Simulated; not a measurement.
Ru vacancy + Ru vacancy (V_Ru+V_Ru) in hcp Ru (start: the Ru site; Ru 2.72 Å away; 48-site cell, 4×4×4 shifted sampling), charge 0. Level of theory: PBE, PAW (plane waves to 420 eV).

```yaml
total_energy_of_the_defect_cell: -270414.2408 eV
total_energy_of_the_perfect_cell: -282176.9114 eV
"μ(Ru) in hcp Ru, atoms added −2": -5878.6879 eV
"Δμ(Ru), host crystal and elements as references": 0.000 eV
```

### Question
Work out the formation energy.

### Answer
E_f = E(defect) − E(perfect) − Σ n μ = 11762.671 − (11757.376) = 5.29 eV.
